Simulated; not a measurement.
SrSnO3 (Pm-3m, No. 221, 5 atoms in the cell; start mp-546973; a measured phase of this formula has another space group)

All values below come from PBE0 (plane waves, PAW).

Run with plane-wave cutoff 500 eV, 6×6×6 k mesh, gaussian smearing 0.02 eV, scalar-relativistic PAW data made under PBE.

Cell (relaxed with r²SCAN):

```xyz
5
Lattice="4.0599 0.0000 0.0000 0.0000 4.0599 0.0000 0.0000 0.0000 4.0599" Properties=species:S:1:pos:R:3 pbc="T T T"
Sr     2.0300     2.0300     2.0300
Sn     0.0000     0.0000     0.0000
O      2.0300     0.0000     0.0000
O      0.0000     2.0300     0.0000
O      0.0000     0.0000     2.0300
```

| Quantity | Result |
|---|---|
| band gap | 3.88 eV (on the SCF k mesh) |

Note: cell and atoms aren't relaxed at this level (pressure -0.8 GPa).

Spin–orbit coupling is not included.

Static lattice: no zero-point or thermal effects.

Computing time: about 2.9 core-minutes (a rough figure).

A start named mp-… is a Materials Project structure, which need not be a measured phase.
